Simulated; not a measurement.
**A computed series for Ni2P: response to strain**

Base system: Ni2P (space group P-62m, No. 189; a = 5.805 Å, c = 3.318 Å; non-magnetic). Axes: x lies along a and z along c of the hexagonal cell.

Strains are applied to the cell and any free atomic positions relax.

The values are results of PBEsol, no SOC, not measurements.

Notes on the quantities. energy relative to the base: free energy F.

```csv
variant,energy relative to the base,volume per atom,largest internal atomic displacement
base,0 meV/atom,10.76 Å³,–
isotropic strain −0.92 %,+5.9 meV/atom,10.47 Å³,–
uniaxial strain ε_zz = −5.10 %,+25 meV/atom,10.21 Å³,0.020 Å
tensor shear ε_yz = −2.23 %,+3.0 meV/atom,10.75 Å³,0.014 Å
tensor shear ε_yz = −3.66 %,[?],10.74 Å³,[?]
```

**Question.** What belongs in the blanks?

**Answer.** 
- tensor shear ε_yz = −3.66 %, energy relative to the base: +8.6 meV/atom
- tensor shear ε_yz = −3.66 %, largest internal atomic displacement: 0.023 Å

Without a gap, meshes like the base's 9×9×14 leave anisotropic stresses uncertain by several tenths of a GPa, and small strain energies with them. Whether these cells are dynamically stable was not tested. Seeded moments were not kept for the base. All final runs are without spin polarisation. An odd electron count without spin: Ni2P.
